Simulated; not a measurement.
## ZnS: response to strain

The reference is ZnS in the zinc blende structure (space group F-43m, No. 216; a = 5.4434 Å). Axes: x, y, z lie along the cube axes.

Strains are applied to the cell and any free atomic positions relax.

All numbers come from PBE, no spin-orbit coupling.

Notes on the quantities. energy relative to the base: free energy F; pressure: mean of the normal stresses, compression positive.

```tsv
case	band gap	energy relative to the base	pressure	volume per atom
base	2.02 eV	0 meV/atom	0.01 GPa	20.16 Å³
tensor shear ε_xy = +1.14 %	1.95 eV	…	0.01 GPa	20.16 Å³
tensor shear ε_xy = +0.86 %	…	+0.9 meV/atom	0.01 GPa	20.16 Å³
tensor shear ε_xy = +0.57 %	1.98 eV	…	0.01 GPa	20.16 Å³
tensor shear ε_xy = +1.43 %	…	+2.4 meV/atom	0.02 GPa	20.16 Å³
tensor shear ε_xy = +2.00 %	1.89 eV	+4.6 meV/atom	0.03 GPa	20.15 Å³
tensor shear ε_xy = +1.71 %	1.91 eV	+3.4 meV/atom	0.02 GPa	20.16 Å³
tensor shear ε_xy = +0.29 %	2.00 eV	+0.1 meV/atom	0.01 GPa	20.16 Å³
```

**Question.** What belongs in the blanks?

**Answer.** 
- tensor shear ε_xy = +1.14 %, energy relative to the base: +1.5 meV/atom
- tensor shear ε_xy = +0.86 %, band gap: 1.97 eV
- tensor shear ε_xy = +0.57 %, energy relative to the base: +0.4 meV/atom
- tensor shear ε_xy = +1.43 %, band gap: 1.93 eV

No phonon test of stability was made.
